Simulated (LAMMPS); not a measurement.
Symmetric tilt boundaries about [001] in TlBr (CsCl type) at 0 K, each the lowest of many starting structures.

Model: classical force field (static), pair style polymorphic, file TlBr_msw.poly; code LAMMPS.

```json
[
 {"rotation (°)": "22.6", "energy": "0.347 J/m²", "Σ": "13", "excess volume": "-0.19 Å", "plane": "(510)"},
 {"rotation (°)": "28.1", "energy": "0.414 J/m²", "Σ": "17", "excess volume": "-0.06 Å", "plane": "(410)"},
 {"rotation (°)": "36.9", "energy": "0.473 J/m²", "Σ": "5", "excess volume": "-0.06 Å", "plane": "(310)"},
 {"rotation (°)": "53.1", "energy": "0.648 J/m²", "Σ": "5", "excess volume": "0.05 Å", "plane": "(210)"},
 {"rotation (°)": "73.7", "energy": "0.385 J/m²", "Σ": "25", "excess volume": "-0.34 Å", "plane": "(430)"}
]
```

Caution: for some boundaries under three starts reached the lowest energy, so a lower structure may have been missed.
